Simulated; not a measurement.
Related cells compared by their band gap.

Cell A: Sn (white tin, I4₁/amd), 2 atoms in the cell, k-point mesh 22×22×22 on the run's own vectors.
```
Sn
1.0
    0.00000     0.00000     3.16823
   -2.93136     2.93136     1.58411
   -2.93136    -2.93136     1.58411
Sn
2
Direct
  0.00000   0.00000   0.00000
  0.25000   0.50000   0.50000
```

Cell B: SnO2 (rutile, P4₂/mnm), 6 atoms in the cell, k-point mesh 10×8×8 on the run's own vectors.
```
CELL_PARAMETERS angstrom
      0.00000     0.00000     3.23002
      4.79349     0.00000     0.00000
      0.00000     4.79349     0.00000
ATOMIC_POSITIONS crystal
  Sn 0.50000 0.50000 0.50000
  Sn 0.00000 0.00000 0.00000
  O  0.50000 0.19377 0.80623
  O  0.50000 0.80623 0.19377
  O  0.00000 0.69377 0.69377
  O  0.00000 0.30623 0.30623
```

Plane-wave PAW calculations with the program, its PAW set soft_1, cutoff 420 eV, 500 eV for r2SCAN. The structures are at rest with PBE+D3(BJ); other levels are single points on them. HSE06 runs on coarser k-point meshes, its gaps mended by the PBE difference between the two meshes. Some cells are metallic or hold partly filled levels, where a hybrid on a coarse mesh is less sure. Neutral cells; Fermi-Dirac smearing of at most 0.10 eV in the solids, energies taken to zero width. The lattices are those relaxed with PBE+D3(BJ), so at other levels the solids can be strained, which adds to the spread. The structures are the rest points that the relaxations reached, not proven lowest. The runs are scalar-relativistic, without spin-orbit coupling. A dispersion term ran beside these levels; it doesn't touch the electrons. Gaps are highest filled to lowest empty Kohn-Sham level on the run's k-point mesh, states of defects and surfaces included; edges off the mesh make the true gap smaller, and under 0.08 eV counts as none.

Question: What does r2SCAN give for the band gap of each cell (eV)?

Answer: 
| system | r2SCAN |
|---|---|
| A | none |
| B | 1.51 (direct) |

With r2SCAN the value of B exceeds that of A by 1.51 eV.

Question: Does the picture change with the functional?

Answer: 
| system | PBE | HSE06 |
|---|---|---|
| A | none | none |
| B | 0.84 (direct) | 2.55 |

With PBE the value of B exceeds that of A by 0.84 eV. With HSE06 the value of B exceeds that of A by 2.55 eV.
